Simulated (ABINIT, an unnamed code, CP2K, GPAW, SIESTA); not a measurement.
**ZnS (P6_3mc, 4 atoms in the cell) computed with different codes at matched settings**

Band-structure calculation.

```xyz
4
Lattice="3.7620 0.0000 0.0000 -1.8810 3.2580 0.0000 0.0000 0.0000 6.1662" Properties=species:S:1:pos:R:3 pbc="T T T"
Zn     0.0000     2.1720     0.0009
Zn     1.8810     1.0860     3.0840
S      0.0000     2.1720     2.3115
S      1.8810     1.0860     5.3946
```

Shared settings, as the unnamed code writes them: kpoints.mp_grid.grid = 5 5 3; scf.occupations.method = fermi_dirac; scf.occupations.width = 0.0037 Ry. Potentials and cutoffs stand in the table.

| code | model | gap along the path (eV) | smallest direct gap (eV) | cutoff |
|---|---|---|---|---|
| CP2K | PBE, GPW, DZVP-MOLOPT-SR-GTH basis, GTH-PBE potentials (GTH_POTENTIALS) | 2.36 | 2.36 | grid 600 Ry |
| SIESTA | GGA PBE, numerical atomic orbitals DZP, PseudoDojo PBE standard norm-conserving potentials (rewritten from UPF to PSML) | 2.91 | 2.91 | grid 300 Ry |
| unnamed code | PBE, default PAW files | 2.38 | 2.38 | default |
| GPAW | PBE, GPAW PAW datasets PBE (gpaw-data 1.0.1) | 2.37 | 2.37 | 800 eV |
| ABINIT | PBE, PAW (JTH v2.0 PBE PAW) | 2.36 | 2.36 | 30 Ha |

The spread over the programs that give each value: gap along the path within 0.55 eV; smallest direct gap within 0.55 eV.

CP2K and SIESTA use small atom-centred bases, whose incompleteness enters pressures, forces and empty levels differently from a plane-wave cutoff.

In the gap along the path, SIESTA stands apart from the plane-wave programs.

The starting cell comes from a database of computed structures (which also holds hypothetical and non-ambient phases and stackings), without a prior relaxation at this level. Its lattice was rescaled by a random factor within 2.5 % of one.

Left out of this page: Quantum ESPRESSO (not drawn, or without a comparable value); FLEUR (with a known weakness of the program).

Keys are those of the unnamed code.
